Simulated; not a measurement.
The number of neighbours of Al in a series of structures.

Cell A: a slab of Al2O3 (corundum, R-3c) cut along (0001), 109 atoms, hexagonal cell of 9.62 Å (80.1 Å²), symmetry P1 within 0.02 Å, 11.4 Å thick under 16 Å of vacuum, in-plane vectors held at the crystal's; planes from bottom to top: H8 | H4O12 | Al8 | O12 | Al4 × 2 | O12 | Al8 | H5O12 | H7 | C3H6Al | H3, its two faces unlike (dipole correction applied); added, foreign or displaced atoms, above the top plane and below the bottom plane and within the planes: 15 times H bound to 1 O at 0.97 Å; six times H bound to 1 O at 0.98 Å; two times H bound to 1 O at 0.96 Å; C3H9Al bound through Al to 1 O at 2.02 Å; H bound to 1 O at 0.99 Å; spin state with PBE: run without spin, k-point mesh 3×3×1.
```xyz
109
Lattice="9.6175 0.0000 0.0000 -4.8087 8.3290 0.0000 0.0000 0.0000 27.4814" Properties=species:S:1:pos:R:3 pbc="T T T"
Al    -0.0511    -0.0797     9.8426
Al     2.3249     1.3248    10.1294
Al    -0.0641     2.6950    11.9340
Al     2.3128     1.3156    14.2432
Al    -0.1153     2.6900    14.5707
Al    -0.0763    -0.0773    12.4670
O      3.2556    -0.0701    11.0816
O      3.8681     1.2903     8.9433
O     -1.7360     2.8128    11.1171
O      1.6371     2.6402     8.9414
O      0.6739     1.2025    11.1034
O      1.5325     0.0332     8.9140
O      0.7688     1.3229    15.3891
O      1.4024     2.7184    13.3252
O      3.0214     0.0252    15.4547
O     -0.8049     4.0046    13.3468
O      3.1283     2.6271    15.4690
O     -0.8238     1.4222    13.2808
Al    -2.4618     4.0766     9.8519
Al    -0.0661     5.4857    10.1588
Al    -2.4777     6.8712    11.9245
Al    -0.0968     5.5188    14.2275
Al    -2.4658     6.9183    14.5566
Al    -2.4770     4.0926    12.4826
O      0.8391     4.1027    11.1182
O      1.4261     5.4185     8.9149
O      5.4763     6.9491    11.0887
O     -0.7823     6.8356     8.9108
O     -1.7357     5.3762    11.0947
O     -0.8454     4.1730     8.9843
O     -1.5290     5.6339    15.4604
O     -0.9957     6.8774    13.2708
O      0.6404     4.0537    15.6816
O     -3.2188     8.1521    13.2791
O      0.7245     6.7529    15.4040
O     -3.2252     5.5833    13.3061
Al     4.7285    -0.0634     9.8451
Al     7.1524     1.3173    10.1562
Al     4.7334     2.7054    11.9256
Al     7.1368     1.2731    14.2450
Al     4.7274     2.6919    14.5449
Al     4.7346    -0.0629    12.4591
O      3.2567     8.2490    11.0799
O      8.6923     1.2897     8.9867
O      3.0700     2.8148    11.1050
O      6.4581     2.6436     8.9122
O      5.4806     1.2149    11.0902
O      6.3245     0.0345     8.9085
O      5.5862     1.3254    15.4221
O      6.2156     2.6982    13.3050
O      7.8127    -0.0393    15.4533
O      4.0032     3.9923    13.3217
O      7.9259     2.5275    15.4711
O      3.9866     1.4313    13.2865
Al     2.3032     4.0761     9.8370
Al     4.7291     5.4689    10.1631
Al     2.3324     6.8692    11.9236
Al     4.7455     5.4861    14.2456
Al     2.3361     6.8655    14.5515
Al     2.3340     4.0926    12.4709
O      5.6497     4.0953    11.0965
O      6.2514     5.3860     8.8982
O      0.6726     6.9779    11.0825
O      4.0458     6.8211     8.8999
O      3.0771     5.3766    11.0978
O      3.9128     4.1940     8.9264
O      3.2224     5.5058    15.4244
O      3.8184     6.8482    13.2848
O      5.5328     4.1002    15.4876
O      1.5912     8.1396    13.2733
O      5.5499     6.7655    15.4382
O      1.5762     5.5682    13.3114
H      0.9523     1.4352    16.3377
H      3.9995     0.0059    15.5126
H      3.1677     2.1381    16.3062
H     -2.1193     4.9044    15.6912
H      0.6937     6.4715    16.3306
H      5.9683     1.3919    16.3086
H      8.7863     0.0059    15.5366
H      7.2682     3.2357    15.5781
H      3.3174     5.6652    16.3755
H      5.1468     4.1996    16.3707
H      5.6222     6.5856    16.3841
H      3.4377     1.1149     8.0938
H      0.6621     2.6269     8.8619
H     -2.7810     7.5196     8.8645
H      1.9422     6.2497     8.8743
H     -0.2658     6.6766     8.1063
H     -0.8498     4.4874     8.0725
H      8.4388     1.1713     8.0639
H      5.4769     2.6479     8.8885
H      6.2109     0.5698     8.1085
H      5.9339     4.9434     8.0972
H      4.5705     6.7521     8.0888
H      3.6933     4.5990     8.0749
Al     0.4696     4.0169    17.6919
C     -1.3570     4.4746    18.3310
H     -2.1428     3.8158    17.9303
H     -1.3685     4.3295    19.4244
H     -1.6514     5.5162    18.1434
C      0.9864     2.1856    18.3397
H      1.9671     1.7534    18.0744
H      1.0385     2.3121    19.4358
H      9.8417     1.4033    18.1880
C      1.8726     5.3241    18.3085
H      2.8953     4.9258    18.1713
H      1.8753     6.3706    17.9602
H      1.7473     5.3957    19.4025
H      1.6234     4.0062    15.5580
```

Cell B: a slab of Al2O3 (corundum, R-3c) cut along (0001), 104 atoms, hexagonal cell of 9.62 Å (80.1 Å²), symmetry P1 within 0.02 Å, 11.2 Å thick under 16 Å of vacuum, in-plane vectors held at the crystal's; planes from bottom to top: H7 | H5O12 | Al8 | O12 | Al4 × 2 | O12 | Al8 | H4O12 | H7 | Al | C2H4 | H2, its two faces unlike (dipole correction applied); added, foreign or displaced atoms, above the top plane and below the bottom plane and within the planes: six times H bound to 1 O at 0.98 Å; H bound to 1 O at 0.99 Å; 16 times H bound to 1 O at 0.97 Å; C2H6Al bound through Al to 2 O at 1.79–1.98 Å; spin state with PBE: run without spin, k-point mesh 3×3×1.
```
CELL_PARAMETERS angstrom
      9.61749     0.00000     0.00000
     -4.80874     8.32899     0.00000
      0.00000     0.00000    27.25843
ATOMIC_POSITIONS crystal
  Al 0.00235 0.99102 0.36185
  Al 0.33509 0.15561 0.37302
  Al 0.16510 0.32332 0.43795
  Al 0.32678 0.14838 0.52095
  Al 0.16744 0.32238 0.53393
  Al 0.99782 0.98926 0.45772
  O  0.34542 0.98934 0.40817
  O  0.49266 0.15027 0.32916
  O  0.99769 0.33544 0.40785
  O  0.34563 0.31121 0.32751
  O  0.15384 0.14423 0.40760
  O  0.17361 0.00258 0.32830
  O  0.18091 0.16356 0.56566
  O  0.32200 0.32260 0.48854
  O  0.32738 0.00018 0.56853
  O  0.16668 0.47649 0.48849
  O  0.49085 0.30314 0.57430
  O  0.00984 0.16888 0.48779
  Al 0.99729 0.49164 0.36203
  Al 0.32979 0.65455 0.37224
  Al 0.16441 0.82230 0.43904
  Al 0.33344 0.65577 0.52414
  Al 0.17357 0.82573 0.53670
  Al 0.00028 0.49170 0.45843
  O  0.34325 0.48937 0.40739
  O  0.48214 0.64712 0.32761
  O  0.99668 0.83405 0.40780
  O  0.33616 0.81762 0.32907
  O  0.15179 0.64404 0.40813
  O  0.16792 0.50929 0.32763
  O  0.18097 0.66173 0.56863
  O  0.32063 0.82296 0.48879
  O  0.33175 0.49205 0.56693
  O  0.16389 0.97428 0.48764
  O  0.49202 0.80777 0.56777
  O  0.01058 0.66889 0.48925
  Al 0.49905 0.98723 0.36194
  Al 0.83276 0.15870 0.37354
  Al 0.66583 0.32391 0.43776
  Al 0.83333 0.15844 0.52264
  Al 0.66585 0.32528 0.53382
  Al 0.49866 0.98994 0.45826
  O  0.84520 0.99049 0.40655
  O  0.99939 0.16034 0.32853
  O  0.49990 0.33701 0.40764
  O  0.83977 0.31684 0.32809
  O  0.65290 0.14392 0.40785
  O  0.67385 0.00360 0.32773
  O  0.67706 0.16343 0.56469
  O  0.82001 0.32492 0.48834
  O  0.82400 0.99617 0.56839
  O  0.66487 0.47923 0.49000
  O  0.99697 0.31345 0.56741
  O  0.51117 0.17213 0.48833
  Al 0.49421 0.48769 0.36096
  Al 0.82993 0.65730 0.37317
  Al 0.66530 0.82374 0.43776
  Al 0.83506 0.66022 0.52373
  Al 0.66321 0.82347 0.53392
  Al 0.49962 0.49077 0.45777
  O  0.84332 0.49195 0.40782
  O  0.98437 0.65124 0.32826
  O  0.49880 0.83529 0.40727
  O  0.84147 0.82219 0.32697
  O  0.65359 0.64475 0.40770
  O  0.66977 0.50360 0.32817
  O  0.67977 0.66623 0.56845
  O  0.82036 0.82450 0.48883
  O  0.82433 0.49569 0.56866
  O  0.66806 0.97953 0.48750
  O  0.99773 0.81461 0.56818
  O  0.51188 0.66938 0.48818
  H  0.08180 0.06091 0.57013
  H  0.47882 0.39935 0.57638
  H  0.07758 0.56183 0.56988
  H  0.31008 0.52134 0.59885
  H  0.48396 0.90512 0.57013
  H  0.69070 0.17522 0.59996
  H  0.77970 0.00485 0.59938
  H  0.98609 0.26852 0.59986
  H  0.72942 0.71313 0.59957
  H  0.78456 0.50419 0.60044
  H  0.99451 0.77790 0.60142
  H  0.43721 0.13092 0.29808
  H  0.23677 0.28305 0.31893
  H  0.17264 0.90025 0.32678
  H  0.58478 0.74745 0.32543
  H  0.35463 0.78430 0.29739
  H  0.14794 0.40083 0.32292
  H  0.95011 0.13016 0.29642
  H  0.73709 0.31539 0.32661
  H  0.68850 0.06583 0.29823
  H  0.93975 0.60572 0.29652
  H  0.88956 0.81129 0.29708
  H  0.67168 0.54761 0.29610
  Al 0.38587 0.12479 0.62205
  C  0.22787 0.12184 0.66987
  H  0.25384 0.24528 0.67764
  H  0.10202 0.05502 0.65774
  H  0.23583 0.07160 0.70540
  C  0.56139 0.12983 0.66442
  H  0.57539 0.02340 0.65960
  H  0.52524 0.12571 0.70298
  H  0.68271 0.23730 0.66260
```

Computed with an electronic-structure code (plane waves, PAW), the program's default PAW set. Each column's cells are at rest at that level; cells on a host keep its relaxed lattice. The structures are the rest points that the relaxations reached, not proven lowest. Larger cells are relaxed from a start prepared with the learned potential CHGNet, on a coarser mesh till forces fall under 0.03 eV/Å, which some starts already meet. The meshes named are those of the closing points. Atoms count as bonded under 1.18 times the sum of their covalent radii (1.35 for H and a metal); two metal atoms count in their first shell alone, and not where both have two or more other neighbours (but for close pairs of Ga, In, Hg or Tl). Mixed cases give the mean and the count of atoms with each number.

Values:

| cell | PBE |
|---|---|
| A | 5.92 (1 with 4, 24 with 6) |
| B | 5.92 (1 with 4, 24 with 6) |

With PBE the value differs by no more than 0 between the cells.

The program is an electronic-structure code.
